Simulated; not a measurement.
Consider a 32-atom cell of Al(As,N) started in the zinc blende structure, site fractions As 0.938, N 0.062, short-range order -0.07 among the nearest mixed sites of the first mixed sublattice (0 is random, a negative value favours unlike neighbours), space group I-43m at the end, an ordered arrangement that its symmetry holds. Its start:

```yaml
crystal:
  lattice:
    - [-5.64671, 5.64671, 5.64671]
    - [5.64671, -5.64671, 5.64671]
    - [5.64671, 5.64671, -5.64671]
  atoms:
    - { symbol: Al, position: [0.99727, 0.24504, 0.74727] }
    - { symbol: Al, position: [0.95214, 0.50000, 0.50000] }
    - { symbol: Al, position: [0.99727, 0.74727, 0.24504] }
    - { symbol: Al, position: [0.25223, 0.00223, 0.75496] }
    - { symbol: Al, position: [0.00496, 0.00223, 0.00223] }
    - { symbol: Al, position: [0.24777, 0.25273, 0.50000] }
    - { symbol: Al, position: [0.24777, 0.50000, 0.25273] }
    - { symbol: Al, position: [0.49504, 0.74727, 0.74727] }
    - { symbol: Al, position: [0.25223, 0.75496, 0.00223] }
    - { symbol: Al, position: [0.50273, 0.99777, 0.50000] }
    - { symbol: Al, position: [0.54786, 0.29786, 0.29786] }
    - { symbol: Al, position: [0.75000, 0.50000, 0.70214] }
    - { symbol: Al, position: [0.50273, 0.50000, 0.99777] }
    - { symbol: Al, position: [0.75000, 0.70214, 0.50000] }
    - { symbol: Al, position: [0.75000, 0.99777, 0.25273] }
    - { symbol: Al, position: [0.75000, 0.25273, 0.99777] }
    - { symbol: As, position: [0.25000, 0.50000, 0.00000] }
    - { symbol: As, position: [0.23554, 0.73949, 0.73949] }
    - { symbol: As, position: [0.25000, 0.00000, 0.50000] }
    - { symbol: As, position: [0.50395, 0.25395, 0.01446] }
    - { symbol: As, position: [0.26446, 0.25395, 0.25395] }
    - { symbol: As, position: [0.51051, 0.50000, 0.74605] }
    - { symbol: As, position: [0.51051, 0.74605, 0.50000] }
    - { symbol: As, position: [0.75000, 0.00000, 0.00000] }
    - { symbol: As, position: [0.50395, 0.01446, 0.25395] }
    - { symbol: As, position: [0.75000, 0.26051, 0.74605] }
    - { symbol: N, position: [0.75000, 0.50000, 0.50000] }
    - { symbol: As, position: [0.98949, 0.73949, 0.98554] }
    - { symbol: As, position: [0.75000, 0.74605, 0.26051] }
    - { symbol: As, position: [0.98949, 0.98554, 0.73949] }
    - { symbol: As, position: [0.99605, 0.26051, 0.50000] }
    - { symbol: As, position: [0.99605, 0.50000, 0.26051] }
```

The mixing enthalpy is taken against the end members in the zinc blende type (which need not be the stable form of AlN), relaxed in the same cell and mesh.

The numbers are results of PBE (plane waves to 420 eV, PAW), not measurements. Spin–orbit coupling is left out; PBE gaps are too small against experiment. Its k-point mesh 3×3×3, Fermi–Dirac width 0.01 eV.

```csv
end member,weight,volume per atom (Å³),PBE gap (eV)
AlAs,0.938,23.52,1.51
AlN,0.062,10.67,3.31
```

Question: Predict the alloy's volume, bond lengths, mixing enthalpy and gap.

Answer: 
| Property | Value |
|---|---|
| volume per atom | 22.38 Å³ |
| Al–As bonds (within 1.22 times the sum of covalent radii) | 2.475 Å on average, from 2.447 to 2.508 (60) |
| Al–N bonds (within 1.22 times the sum of covalent radii) | 2.016 Å on average, from 2.016 to 2.016 (4) |
| mixing enthalpy per site of the mixed sublattice | 106 meV |
| departure of the mean lattice parameter from Vegard's line | -0.2 % |
| PBE gap over the mesh and listed points off it | 0.94 eV |
